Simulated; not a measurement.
Re: x(Ti) = 0.375, 8 atoms, Pmm2

Start from Re in the hcp (Mg type) structure (space group P6_3/mmc, No. 194; a = 2.751 Å, c = 4.441 Å).

The other end (x = 1) is Ti in the hcp (Mg type) structure (space group P6_3/mmc, No. 194): 16.73 Å³/atom, gap zero.

Perturbation: a fraction x = 0.375 of the Re sites is given to Ti, ordered in a cell of 8 atoms (starting symmetry Pmm2) and fully relaxed.

Level of theory: PBEsol (plane waves to 420 eV, PAW, spin-orbit coupling left out). k-mesh 15×11×6 (Γ-centred); smearing 0.05 eV (Fermi–Dirac), for the changed cell.

```yaml
volume_per_atom: 14.68 Å³ (base 14.55 Å³)
density: 15.19 g/cm³ (base 21.25 g/cm³)
shortest_interatomic_distance: 2.653 Å (base 2.730 Å)
band_gap: zero (base zero)
mixing_energy: "-0.30 eV/atom (to 0.01 eV only: unlike meshes or grids)"
```

Final structure:

```
CELL_PARAMETERS angstrom
      3.05822     0.00000     0.00000
      0.00000     4.42643     0.00000
      0.00000     0.00000     8.67792
ATOMIC_POSITIONS crystal
  Ti 0.00000 0.00000 0.50000
  Re 0.50000 0.00000 0.25005
  Ti 0.00000 0.00000 0.00000
  Re 0.50000 0.00000 0.74995
  Re 0.50000 0.50000 0.50000
  Re 0.00000 0.50000 0.24980
  Ti 0.50000 0.50000 0.00000
  Re 0.00000 0.50000 0.75020
```

Each cell is one ordered arrangement of few atoms, which overstates ordering effects compared with a random alloy. Stability against distortions was not tested. The final runs are not spin-polarised. Under x(Ti) = 0.375, 8 atoms, Pmm2 the cell changed shape so far that it is another structure.

The program is a code for electronic structure.
